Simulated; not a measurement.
How a calculation on the (100) slab of AgGaSe2 (cut from a parent of space group no. 122; 16 atoms in the cell) responds to its settings

```
AgGaSe2
1.0
    5.90015     0.00000     0.00000
    0.00000    10.71680     0.00000
    0.00000     0.00000    18.73210
Ga Ag Se
4 4 8
Cartesian
  2.95008   0.00000   8.73710
  0.00000   2.67920   8.73710
  0.00000   5.35840  11.73210
  2.95008   8.03760  11.73210
  0.00000   0.00000  11.73210
  2.95008   2.67920  11.73210
  2.95008   5.35840   8.73710
  0.00000   8.03760   8.73710
  4.42511   1.33960   9.99500
  4.66112   4.01880   7.23960
  1.47504   1.33960   7.47920
  1.23903   4.01880  10.23460
  1.47504   6.69800   7.00000
  1.71104   9.37720  10.23460
  4.42511   6.69800  10.47420
  4.18911   9.37720   7.23960
```

Base run A: PBE, PAW files, self-consistent single point.

Its settings: kpoints.mp_grid.grid = 3 2 1; hamiltonian.xc = pbe; hamiltonian.pseudopotentials = {kind: paw} (the program's default PAW files); scf.occupations.method = fermi_dirac; scf.occupations.width = 0.05 eV; efield.axis = 3; efield.dipole_correction = true.

The starting cell has typed, rounded lattice constants, without a prior relaxation at this level. The slab is cut from that crystal, and its faces are unrelaxed. Its lattice was rescaled in the plane by a random factor within 2.5 % of one. Spin polarisation is off, though cut faces can carry moments; the slab shows no gap. In the base run, forces exceed 1 eV/Å. Without a gap this mesh is coarse (it stands for a supercell whose shortest in-plane vector is 18 Å).

ΔF is the free energy per atom less that of run A. 

Runs:
- B: scf.mixing.preconditioner: default (the program chose LDOS) → none
- C: scf.mixing.preconditioner: default (the program chose LDOS) → kerker
- D: scf.mixing.preconditioner: default (the program chose LDOS) → kerker_dos
- E: scf.mixing.preconditioner: default (the program chose LDOS) → resta; scf.mixing.eps_inf: default → 10
- F: scf.mixing.preconditioner: default (the program chose LDOS) → ldos
- G: scf.mixing.preconditioner: default (the program chose LDOS) → local_kerker
- H: scf.mixing.preconditioner: default (the program chose LDOS) → kerker; scf.mixing.q_tf: default → 0.2
- I: scf.mixing.preconditioner: default (the program chose LDOS) → kerker; scf.mixing.q_tf: default → 0.5
- J: scf.mixing.preconditioner: default (the program chose LDOS) → kerker; scf.mixing.q_tf: default → 1.5

| run | ΔF (meV/atom) | largest force (eV/Å) | iterations |
|---|---|---|---|
| A | 0.00 | 2.295 | 17 |
| B | 0.00 | 2.295 | 17 |
| C | 0.00 | 2.295 | 45 |
| D | 0.00 | 2.295 | 30 |
| E | 0.00 | 2.295 | 14 |
| F | 0.00 | 2.295 | 17 |
| G | 0.00 | 2.295 | 15 |
| H | 0.00 | 2.295 | 18 |
| I | 0.00 | 2.295 | 20 |
| J | 0.00 | 2.295 | 31 |

Runs B, C, D, E, F, G, H, I, J ended on the same solution as A (within 1 meV/atom). The fewest iterations to that state were 14 (E); the most were 45.

Keys are those of the program.
